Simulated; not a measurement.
**NaNbO3, carrier doping**

Start from NaNbO$_{3}$ in the cubic perovskite structure (space group Pm-3m, No. 221; a model cell).

```
NaNbO3
1.0
    3.94834     0.00000     0.00000
    0.00000     3.94834     0.00000
    0.00000     0.00000     3.94834
Na Nb O
1 1 3
Cartesian
  0.00000   0.00000   0.00000
  1.97417   1.97417   1.97417
  0.00000   1.97417   1.97417
  1.97417   1.97417   0.00000
  1.97417   0.00000   1.97417
```

Carriers are added at fixed cell with a uniform background; the Fermi–Dirac width is that of 300 K.

The values are results of r2SCAN, scalar-relativistic without spin-orbit coupling, not measurements.

Notes on the quantities. Fermi level from band edge: Fermi level relative to the doped band's edge (positive inside the band; to 0.05 eV).

| electron density (10^21 cm⁻³) | Fermi level from band edge (eV) |
|---|---|
| 2 | 0.25 |
| 5 | 0.45 |
| 7 | ? |
| 10 | 0.85 |

Q: Fit E_F = C n^s, fitted as a line in log–log form (a parabolic band gives s = 2/3) to the rows shown and predict the withheld row.

A: Least squares on the printed values gives C = 0.14 eV, s = 0.75 (largest residual 0.03 eV); this predicts 0.62 eV, and the run gives 0.75 eV, 0.13 higher.

Charged cell with a jellium background: band edges are those of the host's band count, energies are not comparable with the neutral cell, and many-body gap narrowing is missing. Whether these cells are dynamically stable was not tested. Many cubic perovskites are stable only at high temperature; tilts and polar distortions were not tested.
